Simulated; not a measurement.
Structure of amorphous Ga24O37Sr (periodic cell):

```
CELL_PARAMETERS angstrom
      9.27468    -0.10102     0.13735
     -0.10102     9.25651     0.12897
      0.13735     0.12897     9.11130
ATOMIC_POSITIONS crystal
  Ga 0.93158 0.48772 0.47649
  Ga 0.26578 0.03677 0.35969
  Ga 0.89760 0.54804 0.13981
  Ga 0.23320 0.21163 0.90844
  Ga 0.05312 0.87124 0.13141
  Ga 0.77049 0.10744 0.27938
  Ga 0.98712 0.93063 0.77434
  Ga 0.51732 0.18087 0.12177
  Ga 0.42424 0.54462 0.66983
  Ga 0.78726 0.09698 0.61469
  Ga 0.52023 0.19007 0.76087
  Ga 0.50673 0.88729 0.54376
  Ga 0.96029 0.44134 0.82453
  Ga 0.09132 0.28997 0.23694
  Ga 0.79627 0.76572 0.36994
  Ga 0.12547 0.23671 0.60361
  Ga 0.65502 0.37865 0.41623
  Ga 0.71578 0.71328 0.77093
  Ga 0.14589 0.77531 0.50847
  Ga 0.43329 0.62299 0.36901
  Ga 0.17698 0.69565 0.88656
  Ga 0.85930 0.15833 0.97712
  Ga 0.36043 0.48017 0.05252
  Ga 0.65850 0.45578 0.91149
  O  0.82200 0.39519 0.01550
  O  0.88737 0.75168 0.17738
  O  0.57572 0.06783 0.60641
  O  0.64230 0.65427 0.95568
  O  0.57398 0.78147 0.37425
  O  0.39722 0.04067 0.21279
  O  0.29084 0.22567 0.71177
  O  0.02857 0.46957 0.28185
  O  0.11589 0.79266 0.71981
  O  0.42055 0.11916 0.93356
  O  0.95198 0.69397 0.48852
  O  0.49008 0.46390 0.48047
  O  0.31812 0.55833 0.86024
  O  0.99612 0.07927 0.63044
  O  0.69196 0.06720 0.08981
  O  0.21893 0.82777 0.02335
  O  0.94562 0.16536 0.18324
  O  0.61115 0.22582 0.30414
  O  0.53394 0.72776 0.67714
  O  0.28875 0.63259 0.51928
  O  0.53436 0.39438 0.75988
  O  0.76437 0.54232 0.33867
  O  0.81478 0.28923 0.49691
  O  0.23480 0.31669 0.08654
  O  0.31164 0.92736 0.52412
  O  0.52668 0.37700 0.06172
  O  0.03429 0.25493 0.87864
  O  0.79820 0.88928 0.72897
  O  0.12043 0.89782 0.32247
  O  0.73777 0.18461 0.80595
  O  0.79209 0.96768 0.42274
  O  0.80074 0.53257 0.73584
  O  0.18383 0.21548 0.40185
  O  0.37576 0.62441 0.18204
  O  0.02483 0.57981 0.95975
  O  0.98048 0.98364 0.96851
  O  0.05301 0.42245 0.62740
  Sr 0.48741 0.84806 0.06051
```

Methods: PBE, scalar-relativistic without spin-orbit coupling; r2SCAN, scalar-relativistic without spin-orbit coupling; HSE06, scalar-relativistic without spin-orbit coupling. Neutral PBE cell, which sets geometry, pressure and energy: sampling: a 2×2×2 Γ-centred mesh; Fermi-Dirac width 0.02 eV; no spin polarisation. Exact exchange is cut at the faces of this 9 Å cell, which leaves hybrid gaps a finite-size error.

A CHGNet melt-quench gave the starting glass, which DFT then relaxed. O atoms were pushed apart during the dynamics, to hinder bonds among them. The hot cell started wider than the set density and was brought back towards it in steps. It is the lowest in DFT energy of 2 quenches. It is a model cell: composition and starting density were chosen by hand, and all elements were melted together. No dispersion term was used. The simulated quench is rapid and tends to freeze in more defects than a deposited or slowly cooled glass has. Values belong to this one cell and scatter from quench to quench. Volume and shape were free in the relaxation.

Give the pressure, the energy against reference phases and the spacing of the highest filled and lowest empty levels.


| Item | Value |
|---|---|
| Pressure on a 2×2×2 Γ-centred mesh | 0.11 GPa |
| Largest force and stress component on that mesh (the relaxation ran on the zone centre alone) | 0.08 eV/Å and 0.2 GPa |
| Energy relative to beta Ga2O3 + rock-salt SrO (lowest mix at this level among the phases computed, not always the ambient ones) | 10.7 kJ/mol of atoms |
| Level gap on a 2×2×2 Γ-centred mesh (PBE) | 1.72 eV |
| Level gap at the zone centre (PBE) | 1.72 eV |
| Level gap at the zone centre (r2SCAN) | 2.27 eV |
| Level gap at the zone centre (HSE06) | 3.42 eV |
| Distance between the nearest levels spread over more than a fifth of the atoms or a third of the atoms of their main element (six at least) (PBE, zone centre) | 1.89 eV |

At PBE and the zone centre, how localised are the states just below and above the Fermi level (participation number: the atoms over which a state spreads)?

The highest filled state is spread over 4.7 atoms' worth, largest on O54, with weights by element (charge in smoothed Voronoi cells) O 0.95, Ga 0.05, Sr 0.00. The lowest empty state is spread over 56.4 atoms' worth, largest on Ga4, with weights by element (charge in smoothed Voronoi cells) O 0.52, Ga 0.47, Sr 0.01.

At PBE the levels at the filled edge of the gap are localised (band-tail or defect states).

Bonds are counted up to Ga-Ga 2.68 Å, Ga-O 2.38 Å, Ga-Sr 3.43 Å, O-O 1.58 Å, O-Sr 3.13 Å, Sr-Sr 4.18 Å. Two cations that share two anions don't count as bonded, nor two that share one unless they lie closer than Ga-Ga 2.61 Å, Ga-Sr 3.34 Å, Sr-Sr 4.07 Å.

Added carriers, by PBE, scalar-relativistic without spin-orbit coupling run with an electronic-structure code on the zone centre alone. Charged cells keep the cell fixed and stand in a uniform background, with no image correction, at a width of 0.01 eV; where the count is odd the moment is locked at 1 μB, unless the neutral cell bore moments. Each starts from the undistorted neutral geometry alone. PBE's self-interaction favours spread-out carriers, so it can miss traps that a hybrid finds.

What happens at PBE when the cell takes an extra electron and the atoms relax?

Relaxation lowers the charged cell by 0.02 eV. The largest moves are Ga4 0.06 Å, O34 0.03 Å, O31 0.02 Å, O48 0.02 Å. The level that holds the added charge spreads over 55.9 atoms' worth, most on Ga4 (weight 0.04): a carrier spread over the cell. No bond crosses its cut-off with a change of over 0.15 Å (metal-metal contacts aside). Made neutral again at that geometry, the cell lies +0.02 eV from the neutral start.

What happens at PBE when the cell takes a hole and the atoms relax?

Relaxation lowers the charged cell by 0.13 eV. The largest moves are Ga11 0.30 Å, O60 0.16 Å, Ga22 0.14 Å, O47 0.12 Å. The level that was emptied spreads over 3.2 atoms' worth, most on O54 (weight 0.54): a localised (trapped) carrier, which neighbours of that atom can share. Bonds broken: Ga11-O54. Made neutral again at that geometry, the cell lies +0.51 eV from the neutral start (a closed shell was imposed there, with levels 0.46 eV apart, so this is an upper bound).
